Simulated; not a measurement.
**LiF: response to strain**

Base system: LiF in the rock salt structure (space group Fm-3m, No. 225; a = 4.0079 Å). Axes: x, y, z lie along the cube axes.

Strains are applied to the cell and any free atomic positions relax; under biaxial strain the out-of-plane vector relaxes too.

Method: PBEsol (PAW; 420 eV plane waves; no spin-orbit coupling).

Notes on the quantities. energy relative to the base: free energy F; pressure: mean of the normal stresses, compression positive.

| change | electron mass | out-of-plane strain | energy relative to the base | pressure |
|---|---|---|---|---|
| base | 0.88 mₑ (at Γ) | – | 0 meV/atom | -0.01 GPa |
| biaxial strain −2.50 %, plane normal [111], relaxed out of plane | – | +0.98 % | +5.8 meV/atom | 3.22 GPa |
| biaxial strain −1.25 %, plane normal [111], relaxed out of plane | 0.90 mₑ (at Γ) | +0.49 % | +1.4 meV/atom | 1.52 GPa |
| biaxial strain −0.83 %, plane normal [111], relaxed out of plane | 0.89 mₑ (at Γ) | +0.33 % | +0.6 meV/atom | 0.99 GPa |
| biaxial strain −0.42 %, plane normal [111], relaxed out of plane | 0.89 mₑ (at Γ) | +0.17 % | +0.2 meV/atom | 0.49 GPa |
| biaxial strain +0.42 %, plane normal [111], relaxed out of plane | 0.88 mₑ (at Γ) | -0.18 % | +0.1 meV/atom | -0.48 GPa |
| biaxial strain +0.83 %, plane normal [111], relaxed out of plane | 0.88 mₑ (at Γ) | -0.34 % | +0.6 meV/atom | -0.93 GPa |
| biaxial strain +1.25 %, plane normal [111], relaxed out of plane | 0.87 mₑ (at Γ) | -0.51 % | +1.3 meV/atom | -1.37 GPa |
| biaxial strain +2.08 %, plane normal [111], relaxed out of plane | 0.86 mₑ (at Γ) | (withheld) | (withheld) | -2.20 GPa |
| biaxial strain +2.50 %, plane normal [111], relaxed out of plane | 0.86 mₑ (at Γ) | -1.02 % | +5.1 meV/atom | (withheld) |

Problem. Some entries are withheld; estimate them.

Solution. 
- biaxial strain +2.08 %, plane normal [111], relaxed out of plane, out-of-plane strain: -0.85 %
- biaxial strain +2.08 %, plane normal [111], relaxed out of plane, energy relative to the base: +3.6 meV/atom
- biaxial strain +2.50 %, plane normal [111], relaxed out of plane, pressure: -2.60 GPa

The levels and masses belong to the bands next to the band gap. Masses are band curvatures over ±0.01 Å⁻¹ around the edge. No phonon test of stability was made.
